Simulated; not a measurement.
```xyz
32
Lattice="-5.5413 5.4749 5.5243 5.5446 -5.4776 5.5303 5.5356 5.4720 -5.5270" Properties=species:S:1:pos:R:3 pbc="T T T"
Si     5.5203     2.7822    -2.7500
Al     5.5130    -0.0099    -0.0086
Al     5.5643    -2.7702     2.7279
Si     2.8202     5.4805    -2.7348
Si     0.0333     0.0516     0.0262
Si     2.7681     2.7834    -0.0906
Al     2.7284     0.0049     2.6911
Al     5.5504     2.7510     2.8111
Al     2.7768    -2.7803     5.5920
Al     0.0223     5.4859    -0.0047
Si    -0.0379     2.7676     2.7685
Al     2.7663     5.4637     2.7865
Si    -0.0160    -0.0449     5.4997
Al     2.7734     2.6766     5.5115
Si    -2.7756     5.4609     2.7699
Si    -2.7807     2.7662     5.5783
Si     1.3411    -1.3739     4.1449
Si     6.9518     1.3158     1.4957
P      1.4744     4.1008    -1.4330
P     -1.3927     1.4046     4.1706
P      1.3505     1.4630     1.2839
Si     4.1384     4.1053     1.3118
Si     4.1482     1.2999     4.1162
P     -4.0694     4.1815     4.2206
P     -1.4009     4.1039     1.4702
Si     1.3765     6.9001     1.4182
Si     1.3122     4.0329     4.1236
Si     4.2416    -4.1334     4.1866
P      1.3917     1.2372     6.8965
Si     4.1892     4.1265    -4.1000
P      4.0726     1.3992    -1.4558
P      4.1153    -1.4014     1.3071
```

The mixing enthalpy is taken against the end members in the zinc blende type, relaxed in the same cell and mesh.

Values marked by level come from PBE (plane waves to 420 eV, PAW); HSE06 (plane waves to 420 eV, PAW). Geometries and values that name no level are of the first. Scalar-relativistic, without spin–orbit coupling; PBE gaps are too small against experiment. Its k-point mesh 3×3×3, Fermi–Dirac width 0.01 eV. HSE06 ran on meshes of its own (2×2×2); its edges and gaps are taken over the mesh and over extra points off it, mostly where PBE has its edges.

Q: Give the composition and order of this alloy cell, and its volume, bond lengths, mixing enthalpy and gap.

A: A 32-atom cell of (Al,Si)(P,Si) started in the zinc blende structure, site fractions Al 0.500, Si 0.500, P 0.500, Si 0.500, short-range order 0.00 among the nearest mixed sites of the first mixed sublattice (0 is random, a negative value favours unlike neighbours), space group P1 at the end.
- volume per atom = 20.95 Å³
- P–Si bonds (within 1.22 times the sum of covalent radii) = 2.347 Å on average, from 2.261 to 2.415 (20)
- Al–Si bonds (within 1.22 times the sum of covalent radii) = 2.426 Å on average, from 2.381 to 2.488 (20)
- Si–Si bonds (within 1.22 times the sum of covalent radii) = 2.343 Å on average, from 2.293 to 2.412 (12)
- Al–P bonds (within 1.22 times the sum of covalent radii) = 2.440 Å on average, from 2.371 to 2.482 (12)
- mixing enthalpy per site of the first mixed sublattice = 517 meV
- departure of the mean lattice parameter from Vegard's line = +0.4 %
- PBE gap over the mesh and listed points off it = closed or nearly so
- HSE06 gap (2×2×2 mesh) = 0.14 eV
